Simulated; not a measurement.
**wurtzite BeO (0 0 1) on zinc-blende BN (1 1 1) (film strained to the substrate, faces as cut)**

A periodic stack without vacuum, wurtzite BeO (0 0 1) on zinc-blende BN (1 1 1) (film strained to the substrate, faces as cut): substrate slab B7N7, film Be6O6, surface cells [[0, -1], [1, -1]] and [[0, 1], [-1, 0]], film strained by -5.5 and -5.5 %, faces B/N and Be/O as cut (like faces can put a slab off its formula).

The start was prepared with a machine-learned potential, and the result is one local minimum, with the in-plane cell held and forces under 0.04 eV/Å; the film can end far from its bulk form.

Method: PBE (plane waves to 420 eV, PAW). The relaxation and the slope below are without spin polarisation. Spin–orbit coupling is left out; PBE gaps are too small against experiment. Its k-point mesh 10×10×1, Fermi–Dirac width 0.05 eV.

* **interface area**: 5.7 Å²
* **period**: 28.93 Å
* **gaps between the outermost planes at the two interfaces**: 1.66 and 1.39 Å
* **B–O contacts across the interfaces within 1.22 times the sum of covalent radii**: 1, mean 1.39 Å
* **Be–N contacts across the interfaces within 1.22 times the sum of covalent radii**: 1, mean 1.66 Å
* **two interfaces**: unlike (N against Be, and O against B)
* **spin-polarised check at this geometry**: keeps a moment of 1.09 μB per cell, energy -0.11 eV against the run without spin; forces then reach at least 0.25 eV/Å, so the geometry is not relaxed for this lower state
* **slope of the mean potential energy in the substrate**: -10.0 MV/cm × e

```yaml
crystal:
  lattice:
    - [2.56315, 0.00000, 0.03291]
    - [1.28153, 2.21976, 0.00932]
    - [0.91019, -0.64984, 28.95040]
  atoms:
    - { symbol: B, position: [0.08393, 0.97890, 0.02075] }
    - { symbol: B, position: [0.36814, 0.33680, 0.09478] }
    - { symbol: B, position: [0.65330, 0.69424, 0.16718] }
    - { symbol: B, position: [0.93846, 0.05167, 0.23944] }
    - { symbol: B, position: [0.22357, 0.40913, 0.31171] }
    - { symbol: B, position: [0.50860, 0.76663, 0.38402] }
    - { symbol: B, position: [0.79319, 0.12436, 0.45668] }
    - { symbol: N, position: [0.40362, 0.31907, 0.04126] }
    - { symbol: N, position: [0.68911, 0.67633, 0.11331] }
    - { symbol: N, position: [0.97438, 0.03370, 0.18552] }
    - { symbol: N, position: [0.25957, 0.39112, 0.25777] }
    - { symbol: N, position: [0.54471, 0.74857, 0.33003] }
    - { symbol: N, position: [0.82976, 0.10605, 0.40227] }
    - { symbol: N, position: [0.11490, 0.46352, 0.47414] }
    - { symbol: Be, position: [0.07568, 0.48318, 0.53168] }
    - { symbol: Be, position: [0.35793, 0.84192, 0.60857] }
    - { symbol: O, position: [0.03898, 0.50140, 0.58700] }
    - { symbol: O, position: [0.32092, 0.86033, 0.66411] }
    - { symbol: Be, position: [0.97291, 0.53434, 0.68613] }
    - { symbol: Be, position: [0.25467, 0.89341, 0.76364] }
    - { symbol: O, position: [0.93600, 0.55275, 0.74159] }
    - { symbol: O, position: [0.21777, 0.91185, 0.81908] }
    - { symbol: Be, position: [0.86970, 0.58590, 0.84114] }
    - { symbol: Be, position: [0.15139, 0.94506, 0.91870] }
    - { symbol: O, position: [0.83275, 0.60439, 0.89659] }
    - { symbol: O, position: [0.11562, 0.96312, 0.97288] }
```
